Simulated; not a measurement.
The starting structures come from a database of crystals and need not be the phases stable at ambient conditions.

The decay constant κ of evanescent states in the gap governs leakage through a thin film.

Here is the system:

```yaml
crystal:
  lattice:
    - [5.75585, 0.00000, 0.00000]
    - [0.15911, 5.75365, 0.00000]
    - [2.79837, -2.87683, 4.01335]
  atoms:
    - { symbol: Sr, position: [0.25000, 0.25000, 0.50000] }
    - { symbol: Sr, position: [0.75000, 0.75000, 0.50000] }
    - { symbol: Sn, position: [0.00000, 0.00000, 0.00000] }
    - { symbol: Sn, position: [0.50000, 0.50000, 0.00000] }
    - { symbol: O, position: [0.69684, 0.30316, 0.10632] }
    - { symbol: O, position: [0.30316, 0.69684, 0.89368] }
    - { symbol: O, position: [0.19684, 0.80316, 0.50000] }
    - { symbol: O, position: [0.80316, 0.19684, 0.50000] }
    - { symbol: O, position: [0.75000, 0.75000, 0.00000] }
    - { symbol: O, position: [0.25000, 0.25000, 0.00000] }
```

The cell is taken as given; by r2SCAN it stands under a pressure of -0.6 GPa.

Transport runs along the normal of the first two printed cell vectors, the (110) plane of the conventional cell.

The gap is the functional's own, uncorrected, and κ follows it; spin-orbit coupling is left out. Mid-gap means the computed energy nearest the middle.

Question: Estimate the band gap and the smallest decay constant κ at mid-gap that r2SCAN returns for this system.

Answer: Gap 2.52 eV on a 8×8×8 mesh; κ = 0.257 1/Å, at the zone centre.
